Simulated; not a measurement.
Structures of equal composition on the (111)B surface of zinc-blende InP (P plane on top): 2x2 P adatom at H3; 2x2 P adatom at T1; 2x2 P adatom at T4. The slabs share one bottom face, and each structure is named by its start. These are constructed structures in small cells; real faces may alloy, dewet or reconstruct in larger ones, and not all known structures of the face are among them. Slabs of about 14 Å, Fermi-Dirac smearing of 0.025 eV. Bottom of the slabs: H caps. Relaxed from the named starts with such symmetry as they have, on meshes of like density; energies extrapolated to zero smearing; spin only where a row says so; no spin-orbit coupling, no U. Brackets mark spin-polarised runs, whose order is one that fits the cell. Where a second, spin-polarised start was run, the lower counts.

Method: PBE (plane waves to 420 eV, PAW).

Q: Put the candidates in order of energy per 1x1 cell, lowest first, for PBE.

A: 2x2 P adatom at H3 (0.000 eV (3 P–P bonds formed), gap 0.36 eV on the mesh), 2x2 P adatom at T4 (0.045 eV (3 P–P bonds formed), gap 0.44 eV on the mesh), 2x2 P adatom at T1 (0.333 eV [spin start, no net moment], a narrow gap of 0.11 eV by band count)
